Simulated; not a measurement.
Sc on the 1x1 (100) surface of rock-salt TiC (cut with top plane C + Ti), one in a 2x2 cell, energies for each (37.6 Å²). Energies are against an atom of hcp Sc, without zero-point or thermal terms; each row is named by its start.

Host crystal: rock-salt TiC, a metal or without a clear band gap (PBE).

These are PBE (plane waves to 420 eV, PAW) values and carry that method's errors.

Slab: 33 atoms, 6.6 Å thick at the start under the adsorbate (thin: gaps and levels are the slab's own); k 5x5x1, smearing 0.1 eV, dipole-corrected; 16 atoms held, the rest relaxed; each run with such symmetry as its start has; no spin, no spin-orbit, no U, no dispersion correction.

A negative adsorption energy means that the adsorbate is more stable on the surface than in its reference. Starts that drift may end in the same place. Heights count from the host atoms within 0.3 Å of the top one.

```csv
starting site,E_ads (eV),height (Å),nearest host atom (Å),bonded to,Δ work function (eV),lateral drift (Å)
top C,1.14,2.09,C 1.99,C + 4 Ti,-1.88,0.0
top Ti,1.92,[?],Ti 2.21,4 C + 5 Ti,-1.91,0.0
hollow C-C-Ti-Ti,0.98,1.79,C 2.22,2 C + 2 Ti,-2.01,0.0
bridge C-Ti (span 2.2 Å),1.14,2.08,C 1.99,C + 4 Ti,-1.88,1.1
```

Problem. What belongs in the gaps?

Solution. 
- top Ti, height (Å): 1.77
